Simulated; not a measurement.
How the smallest direct gap on the k points sampled of Si (P6₃/mmc, No. 194, 4 atoms in the cell; start mp-165; another form than the element's usual one) moves with the method

No measured value is used here.

```csv
level (code),value (eV),cell (Å³/atom)
LDA,0.99,19.68
PBEsol,0.97,20.03
r²SCAN,1.36,20.16
HSE06,?,20.03
r²SCAN0,2.50,20.03
G0W0@HSE06,1.95,20.06
G0W0@PBEsol,?,20.05
```

Q: Complete the blanks.

A: 
- HSE06, value (eV): 1.70
- G0W0@PBEsol, value (eV): 1.63

At these levels the smallest gap is indirect and lower: LDA 0.27, PBEsol 0.30, r²SCAN 0.61, HSE06 0.95, r²SCAN0 1.67, G0W0@HSE06 1.22, G0W0@PBEsol 0.95 eV. Computed values are for a static lattice.  G0W0@HSE06: GW on a hybrid start was not checked against another program. G0W0@HSE06, G0W0@PBEsol: the correction to the complete basis was taken at k points off the band edges. Values are at the PBEsol cell; LDA at the level's own relaxed cell; PBEsol at the level's own relaxed cell; r²SCAN at the level's own relaxed cell. Cutoffs and k meshes differ between the levels. The program's density-functional and Hartree–Fock values are scalar-relativistic unless marked +SOC, with PAW data made under PBE.

A start named mp-… is a Materials Project structure, which need not be a measured phase.
